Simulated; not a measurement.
## How the smallest direct gap on the k points sampled of MgSe (F-43m, No. 216, 2 atoms in the cell; start mp-13031; a measured phase of this formula has another space group) moves with the method

No measured value is used here.

```
level (code)           value (eV)  cell (Å³/atom)
---------------------  ----------  --------------
LDA                 2.55           25.30
PBEsol+SOC          2.39           26.16
r²SCAN              3.34           26.28
r²SCAN+rVV10         ___           26.04
HSE06+SOC           3.51           26.16
r²SCAN0              ___           26.16
G0W0@PBEsol         4.14           26.17
```

Task: Some entries are withheld; supply them.

Result: 
- r²SCAN+rVV10, value (eV): 3.31
- r²SCAN0, value (eV): 4.69

Computed values are for a static lattice. Spin–orbit coupling is included only where a level's name says +SOC; with heavier elements it mostly lowers gaps and can invert bands.  Values are at the PBEsol cell; LDA at the level's own relaxed cell; r²SCAN at the level's own relaxed cell; r²SCAN+rVV10 at the level's own equilibrium cell. Cutoffs and k meshes differ between the levels. The program's density-functional and Hartree–Fock values are scalar-relativistic unless marked +SOC, with PAW data made under PBE.

A start named mp-… is a Materials Project structure, which need not be a measured phase.
